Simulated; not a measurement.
Consider Li$_{2}$S in the anti-fluorite structure (space group Fm-3m, No. 225; a = 5.6549 Å). Axes: x, y, z lie along the cube axes.

All numbers come from an electronic-structure code, PBEsol, PAW, cutoff 420 eV, scalar-relativistic without spin-orbit coupling.

Strains are applied to the cell and any free atomic positions relax.

One change was made to it. Results:

```tsv
quantity	base	after
valence-band top at Γ (three highest levels, from the VBM)	0.00, 0.00, 0.00 eV	0.00, 0.00, -0.03 eV
smallest direct gap	4.21 eV	4.15 eV
```

Problem. Which of these changes matches the shifts?
A) uniaxial strain ε_zz = −3.00 %
B) uniaxial strain ε_zz = +1.00 %
C) uniaxial strain ε_zz = +2.50 %
D) uniaxial strain ε_zz = −1.50 %

Solution. B, uniaxial strain ε_zz = +1.00 %. For comparison, the valence-band top at Γ in the other runs: uniaxial strain ε_zz = −3.00 % gives 0.00, -0.10, -0.10 eV; uniaxial strain ε_zz = +2.50 % gives 0.00, 0.00, -0.08 eV; uniaxial strain ε_zz = −1.50 % gives 0.00, -0.05, -0.05 eV.

Stability against distortions was not tested.
